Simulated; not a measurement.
Functionals compared on a constructed model of the (111)A surface of zinc-blende InP (in the relaxation 2 In–In bonds formed; like top atoms buckled by 1.1 Å), In-terminated, In trimer, 2x2 (bottom of the slab: 3 H on 4 bottom sites), in the program (plane waves, PAW). The structure was relaxed with PBE; the other rows are single points on it. Cutoff 420 eV (500 eV for r2SCAN).

Model: 38-atom slab, 15.4 Å thick at the start with caps and adatoms, 3x3x1 mesh, Fermi-Dirac 0.025 eV, dipole correction, 8 atoms held, the rest relaxed; held to the start's symmetry, so lower structures may exist; no spin, no spin-orbit, no U. It is one candidate, not shown to be the stable structure of the face. These notes are the PBE run's.

```
functional  gap of the slab on its k-mesh (eV)  highest filled level below the top vacuum level (eV)  rough cost of the single point
----------  ----------------------------------  ----------------------------------------------------  ------------------------------
PBE                                       0.29                                                  4.15                               –
r2SCAN                                       ?                                                     ?   around 8 core-minutes (rough)
```

Problem. What belongs in the gaps?

Solution. 
- r2SCAN, gap of the slab on its k-mesh (eV): 0.41
- r2SCAN, highest filled level below the top vacuum level (eV): 4.37

The program is a first-principles code.
